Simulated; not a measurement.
# GaAs (zinc blende type) under epitaxial strain on (111)

In-plane vectors held, the normal and the atoms relaxed at PBE; strains carry about 0.1 % of mesh error. Materials are held in the type named, stable or not.

Levels used, each named beside its values: PBE (plane waves to 420 eV, PAW); r2SCAN (plane waves to 500 eV, PAW); PBE with spin-orbit coupling (plane waves to 420 eV, PAW); HSE06 (plane waves to 420 eV, PAW); HSE06 with spin-orbit coupling (plane waves to 420 eV, PAW). Geometries and values that name no level are of the first. Values not marked SOC have no spin–orbit coupling; PBE gaps are too small against experiment. HSE06 ran on meshes of its own (6×6×2); its edges and gaps are taken over the mesh and over extra points off it, mostly where PBE has its edges.

```json
[
 {"in-plane lattice of": "GaP", "strain a1 (%)": "-4.16", "strain a2 (%)": "-4.16", "strain along the normal (%)": "+1.83", "PBE gap (eV)": "0.34", "HSE06 gap (eV)": "1.20", "HSE06+SOC gap (eV)": "1.08"},
 {"in-plane lattice of": "AlP", "strain a1 (%)": "-4.13", "strain a2 (%)": "-4.13", "strain along the normal (%)": "+1.82", "PBE gap (eV)": "0.34", "HSE06 gap (eV)": "1.20", "HSE06+SOC gap (eV)": "–"},
 {"in-plane lattice of": "AlAs", "strain a1 (%)": "-0.29", "strain a2 (%)": "-0.29", "strain along the normal (%)": "+0.10", "PBE gap (eV)": "0.19", "HSE06 gap (eV)": "1.04", "HSE06+SOC gap (eV)": "0.92"},
 {"in-plane lattice of": "Ge", "strain a1 (%)": "+0.30", "strain a2 (%)": "+0.30", "strain along the normal (%)": "-0.15", "PBE gap (eV)": "0.11", "HSE06 gap (eV)": "0.94", "HSE06+SOC gap (eV)": "0.84"},
 {"in-plane lattice of": "InP", "strain a1 (%)": "+3.73", "strain a2 (%)": "+3.73", "strain along the normal (%)": "-1.45", "PBE gap (eV)": "0.09", "HSE06 gap (eV)": "0.39", "HSE06+SOC gap (eV)": "0.32"},
 {"in-plane lattice of": "InAs", "strain a1 (%)": "+7.69", "strain a2 (%)": "+7.69", "strain along the normal (%)": "-2.88", "PBE gap (eV)": "0.00", "HSE06 gap (eV)": "0.26", "HSE06+SOC gap (eV)": "0.18"}
]
```
